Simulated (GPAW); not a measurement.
## How far to go with the plane-wave cutoff: AgCl (I4mm, 2 atoms in the cell)

```xyz
2
Lattice="0.0000 2.7611 2.7611 2.7611 0.0000 2.7611 2.7611 2.7611 0.0000" Properties=species:S:1:pos:R:3 pbc="T T T"
Ag     0.0000     0.0000     0.0500
Cl     2.7611     2.7611     2.7611
```

Method of the run: PBE, GPAW PAW datasets PBE (gpaw-data 1.0.1) (plane waves; GPAW).

Base settings: mode = pw; ecut = 600 eV; xc = PBE; kpts = 3 3 3; mesh shift (steps) = 0 0 0; occupations.name = fermi-dirac; occupations.width = 0.02 eV; nbands = -4; convergence.forces = 0.001 eV/Å; convergence.bands = -2.

The second cell is the first with its lattice scaled by 0.98.

The mesh stays at the base's, so the ladder's end is converged at best in this setting alone.

Only quantities that move along the ladder and can be compared are tabulated; the gap is left out on so coarse a mesh.

The count of work is k-points × plane waves × bands × iterations; it is no time. 

The starting cell has typed, rounded lattice constants, without a prior relaxation at this level. Its lattice was rescaled by up to half a per cent. One atom was moved a little off its site on purpose.

Steps (ecut): 210 eV; 240 eV; 270 eV; 300 eV; 330 eV; 360 eV; 420 eV; 480 eV; 540 eV; 600 eV; 660 eV; 720 eV; 810 eV; 900 eV; 1050 eV; 1200 eV; 1440 eV.

**Question.** What is the coarsest ecut that holds the pressure within 0.1 GPa of the last step, with all finer ones?

**Answer.** 600 eV, at 0.25 of the last step's count of work; the step before is off by 0.16 GPa.

**Question.** What is the coarsest ecut that holds the free energy within 1 meV/atom of the last step, with all finer ones?

**Answer.** 900 eV; the step before is off by 1.4 meV/atom.

```csv
ecut,free energy less the last step's (meV/atom),energy of the compressed cell less the first (meV/atom),pressure (GPa),largest difference of a force vector from the last step's (eV/Å),count of work / last
210 eV,392.22,41.28,-6.47,0.005,0.062
240 eV,257.28,31.68,0.59,0.007,0.059
270 eV,207.20,38.68,1.01,0.005,0.093
300 eV,160.81,39.07,0.54,0.010,0.12
330 eV,114.22,41.31,0.46,0.006,0.12
360 eV,75.77,37.05,0.88,0.003,0.13
420 eV,28.77,37.42,2.02,0.003,0.18
480 eV,11.97,37.16,2.63,0.003,0.21
540 eV,6.38,37.27,2.81,0.001,0.22
600 eV,3.95,37.21,2.89,0.001,0.25
660 eV,2.65,37.25,2.94,0.004,0.38
720 eV,1.99,37.16,2.95,0.000,0.35
810 eV,1.38,37.20,2.96,0.000,0.43
900 eV,0.92,37.18,2.96,0.000,0.50
1050 eV,0.41,37.17,2.96,0.000,0.63
1200 eV,0.16,37.16,2.97,0.000,0.76
1440 eV,0.00,37.17,2.97,0.000,1.0
```

The energy difference between the two cells stays within 1 meV/atom of the last step's from 360 eV on, the total only from 900 eV on: much of the error is common to both cells and cancels.

At the lowest cutoff the pressure lies 9.4 GPa under the last step's, the usual sign of Pulay stress in an incomplete plane-wave basis.
